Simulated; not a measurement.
The reference is ZnS in the wurtzite structure (space group P6_3mc, No. 186; a = 3.845 Å, c = 6.306 Å). Axes: x lies along a and z along c of the hexagonal cell.

Computed with PBE (plane waves to 420 eV, PAW, scalar-relativistic without spin-orbit coupling).

Base values:

- Valence-band top at Γ: 0.00, 0.00, -0.07 eV
- Shortest interatomic distance: 2.357 Å
- Band gap: 2.08 eV
- Gap character: direct at Γ

It is then changed as follows: tensor shear ε_yz = +1.84 % (engineering shear γ = 0.0368), atoms relaxed at fixed cell.

**Question.** Predict the new valence-band top at Γ, shortest interatomic distance, band gap, gap character and stress.

**Answer.** The valence-band top at Γ (three highest levels, from the VBM) goes from 0.00, 0.00, -0.07 eV to 0.00, -0.04, -0.16 eV; the shortest interatomic distance decreases by 0.007 Å (2.357 Å → 2.350 Å); the band gap shrinks by 0.05 eV, from 2.08 eV to 2.03 eV; the gap character remains direct at Γ; the stress (xx, yy, zz, yz, xz, xy; compression positive) comes out as (0.02, -0.04, 0.02, -1.02, 0.00, 0.00) GPa.

The cells carry an imposed strain or load. Stability against distortions was not tested. Labels are those of the standard path for the cell's own space group.

The program is an electronic-structure code.
